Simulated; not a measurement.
Levels about the gap of amorphous Al28O42C (71 atoms in a cell of 774 Å³, 3.09 g/cm³; zone centre alone, so wide bands show as single levels with stretches between that a denser mesh fills), at the geometry that PBE relaxed, where it gives 2.0 GPa on a denser mesh. The participation number counts the atoms over which a state spreads; weights are charges in smoothed Voronoi cells. The levels come from a single point, so bond lengths are those of that geometry. Method of the levels: PBE, scalar-relativistic without spin-orbit coupling. Sampling: the zone centre alone; Fermi-Dirac width 0.02 eV; no spin polarisation. At PBE the levels at the filled edge of the gap are localised (band-tail or defect states), and the nearest spread-out levels lie 4.5 eV apart at the zone centre.

A CHGNet melt-quench gave the starting glass, which DFT then relaxed. O atoms were pushed apart under 1.9 Å during the dynamics, to hinder bonds among them. The hot cell started wider than the set density and was brought back towards it in steps. It is the lowest in DFT energy of 2 quenches. It is a model cell: composition and starting density were chosen by hand, and all elements were melted together. No dispersion term was used. Its density started from a set value of 3.09 and ended at 3.09 g/cm³. The quench (nominally 340 K/ps over its main leg) was far faster than any real one, so the model tends to hold more defects than a real film. A cell of this size samples the disorder only roughly. The volume was held where the preparation left it, at a PBE pressure of 2.0 GPa. Stress components on the final sampling reach 2.4 GPa. On a 2×2×2 Γ-centred mesh force components of up to 0.32 eV/Å stay, since the relaxation ran on the zone centre alone.

```json
[
 {"E - E(highest filled), eV": "-2.15", "filling": "filled", "participation number": "10.5", "largest on": "O, 3 neighbours", "weight O": "0.95", "weight Al": "0.04", "weight C": "0.00"},
 {"E - E(highest filled), eV": "-2.13", "filling": "filled", "participation number": "9.3", "largest on": "O, 3 neighbours", "weight O": "0.95", "weight Al": "0.05", "weight C": "0.00"},
 {"E - E(highest filled), eV": "-1.98", "filling": "filled", "participation number": "7.8", "largest on": "O, 3 neighbours", "weight O": "0.94", "weight Al": "0.05", "weight C": "0.00"},
 {"E - E(highest filled), eV": "-1.84", "filling": "filled", "participation number": "9.3", "largest on": "O, 3 neighbours", "weight O": "0.95", "weight Al": "0.05", "weight C": "0.01"},
 {"E - E(highest filled), eV": "-1.68", "filling": "filled", "participation number": "6.2", "largest on": "O, 3 neighbours", "weight O": "0.95", "weight Al": "0.05", "weight C": "0.00"},
 {"E - E(highest filled), eV": "-1.18", "filling": "filled", "participation number": "5.3", "largest on": "C, 3 neighbours", "weight O": "0.62", "weight Al": "0.13", "weight C": "0.26"},
 {"E - E(highest filled), eV": "0.00", "filling": "filled", "participation number": "8.0", "largest on": "Al, 4 neighbours", "weight O": "0.42", "weight Al": "0.58", "weight C": "0.00"},
 {"E - E(highest filled), eV": "2.12", "filling": "empty", "participation number": "57.6", "largest on": "O, 3 neighbours", "weight O": "0.57", "weight Al": "0.42", "weight C": "0.01"},
 {"E - E(highest filled), eV": "2.97", "filling": "empty", "participation number": "3.8", "largest on": "C, 3 neighbours", "weight O": "0.44", "weight Al": "0.10", "weight C": "0.46"},
 {"E - E(highest filled), eV": "3.63", "filling": "empty", "participation number": "17.8", "largest on": "Al, 4 neighbours", "weight O": "0.52", "weight Al": "0.48", "weight C": "0.00"},
 {"E - E(highest filled), eV": "4.11", "filling": "empty", "participation number": "49.0", "largest on": "Al, 4 neighbours", "weight O": "0.58", "weight Al": "0.41", "weight C": "0.01"},
 {"E - E(highest filled), eV": "4.16", "filling": "empty", "participation number": "36.0", "largest on": "Al, 5 neighbours", "weight O": "0.60", "weight Al": "0.40", "weight C": "0.01"},
 {"E - E(highest filled), eV": "4.23", "filling": "empty", "participation number": "43.7", "largest on": "O, 3 neighbours", "weight O": "0.60", "weight Al": "0.40", "weight C": "0.00"},
 {"E - E(highest filled), eV": "4.29", "filling": "empty", "participation number": "38.0", "largest on": "Al, 4 neighbours", "weight O": "0.60", "weight Al": "0.40", "weight C": "0.00"}
]
```

Most localised among these is the empty level at +2.97 eV, on a C atom, which has 3 neighbours (O 1.27 Å, O 1.30 Å, Al 1.99 Å).
